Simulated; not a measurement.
## CaAlSiH: pressure 0.9 GPa

Base system: CaAlSiH (space group P3m1, No. 156; a = 4.1426 Å, c = 4.6993 Å; a cell from a computed database, its experimental status unchecked).

Now apply this change: cell and atoms relaxed at a pressure of 0.9 GPa.

All numbers come from PBE, PAW, 420 eV (without spin-orbit coupling), earlier PAW set. k-mesh 9×9×7 (Γ-centred); smearing 0.05 eV (Fermi–Dirac).

```json
[
 {"quantity": "volume per atom", "base": "17.46 Å³", "changed": "17.14 Å³", "shift": "-0.32 Å³"},
 {"quantity": "density", "base": "2.29 g/cm³", "changed": "2.33 g/cm³", "shift": "+0.04 g/cm³"},
 {"quantity": "lattice parameter a", "base": "4.143 Å", "changed": "4.130 Å", "shift": "-0.0122 Å"},
 {"quantity": "c/a ratio", "base": "1.134", "changed": "1.124", "shift": "-0.0108"},
 {"quantity": "shortest interatomic distance", "base": "1.754 Å", "changed": "1.752 Å", "shift": "-0.002 Å"},
 {"quantity": "enthalpy H = E + PV relative to the base's energy", "base": "–", "changed": "+0.10 eV/atom", "shift": "–"},
 {"quantity": "band gap", "base": "0.36 eV", "changed": "0.33 eV", "shift": "-0.03 eV"},
 {"quantity": "gap character", "base": "indirect, A → k = (0, 0.444, 0.143) in the run's primitive reciprocal basis", "changed": "indirect, A → k = (0, 0.444, 0.143) in the run's primitive reciprocal basis", "shift": "–"},
 {"quantity": "smallest direct gap", "base": "1.24 eV", "changed": "1.26 eV", "shift": "+0.02 eV"},
 {"quantity": "mean gap deformation potential ΔEg/Δln V", "base": "–", "changed": "+1.7 eV", "shift": "–"},
 {"quantity": "width of the top valence band", "base": "2.06 eV", "changed": "2.13 eV", "shift": "+0.07 eV"}
]
```

Load acts through the strain it causes; cell and atoms are relaxed under it. Stability against distortions was not tested.
